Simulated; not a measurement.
Base system: BeS in the zinc blende structure (space group F-43m, No. 216; a = 4.876 Å). Axes: x, y, z lie along the cube axes.

Now apply this change: a pure shear with ε_yz = ε_zy = 0.0217; the atoms relax in the strained cell.

Levels (PAW): PBE (420 eV, no SOC); r2SCAN (500 eV, no spin-orbit coupling); HSE06 (420 eV, scalar-relativistic without spin-orbit coupling); PBE+SOC (420 eV, spin-orbit coupling included).

One geometry, relaxed with PBE, under each level:

The valence-band top lists the three highest levels at Γ (Kramers pairs under SOC), from the VBM.

```tsv
level	band gap	lowest conduction level above the VBM at special points	valence-band top at Γ	pressure
PBE	2.92 eV	X 2.92 eV; T 2.98 eV; Σ₀ 4.02 eV; F₂ 4.02 eV	0.00, -0.18, -0.31 eV	0.11 GPa
r2SCAN	3.36 eV	X 3.36 eV; T 3.42 eV; Σ₀ 4.47 eV; F₂ 4.47 eV	–	-0.33 GPa
HSE06	…	…	–	–
PBE+SOC	2.91 eV	X 2.91 eV; T 2.97 eV; Σ₀ 4.01 eV; F₂ 4.01 eV	0.00, -0.18, -0.33 eV	0.11 GPa
```

Q: Give the withheld HSE06 results (special points: X, T and Σ₀ only).

A: 
- HSE06, band gap: 3.86 eV
- HSE06, lowest conduction level above the VBM at special points: X 3.86 eV; T 3.92 eV; Σ₀ 5.03 eV

Single points use the geometry relaxed with PBE. Their cutoffs differ, which shifts pressures a little. HSE06 was sampled on its mesh, a few special points and the semilocal edge points, so its gap is an upper bound. Differences between runs with and without spin-orbit coupling are approximate. Stability against distortions was not tested. k-point labels follow each cell's own Brillouin zone.
